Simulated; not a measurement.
# What biaxial strain −1.00 %, plane normal [001], relaxed out of plane does to GaP

Start from GaP in the zinc blende structure (space group F-43m, No. 216; a = 5.3914 Å). Axes: x, y, z lie along the cube axes.

It is then changed as follows: biaxial strain −1.00 %, plane normal [001], relaxed out of plane (Cartesian); in-plane vectors clamped, the third vector and the atoms free.

Calculations: LDA (PAW, no spin-orbit coupling). k-mesh 11×11×11 (Γ-centred); smearing 0.05 eV (Fermi–Dirac).

* **Volume per atom**: 19.37 Å³ (base 19.59 Å³)
* **Space group**: I-4m2 (No. 119) (base F-43m (No. 216))
* **Shortest interatomic distance**: 2.326 Å (base 2.335 Å)
* **Energy relative to the base (free energy F)**: +1.9 meV/atom
* **Pressure (mean of the normal stresses, compression positive)**: 10.3 kbar (base -0.1 kbar)
* **Band gap**: 1.27 eV (base 1.38 eV)
* **Gap character**: indirect, Γ → Γ–X (87 % along)
* **Electron mass**: 1.1 mₑ along k, 0.22 mₑ across (off the special points) (base 1.1 mₑ along k, 0.22 mₑ across (off the special points))
* **Valence-band top at Γ (three highest levels, from the VBM)**: 0.00, 0.00, -0.11 eV (base 0.00, 0.00, 0.00 eV)
* **Valley order (the lowest conduction-band minima on the path, energy above the VBM, named in the base's zone)**: a point along [010], about 1.0 Å⁻¹ from Γ 1.27 eV; a point along [001], about 1.0 Å⁻¹ from Γ 1.44 eV; L along [111] 1.59 eV; Γ 1.93 eV (base a point along ⟨100⟩, about 1.0 Å⁻¹ from Γ 1.38 eV; L along ⟨111⟩ 1.60 eV; Γ 1.88 eV)
* **Out-of-plane strain**: +0.89 %
* **Ratio −ε⊥/ε∥**: 0.89

Effective masses come from finite differences of ±0.01 Å⁻¹. Along k means along the line from Γ to the band edge. Stability against distortions was not tested. Labels are those of the standard path for the cell's own space group.
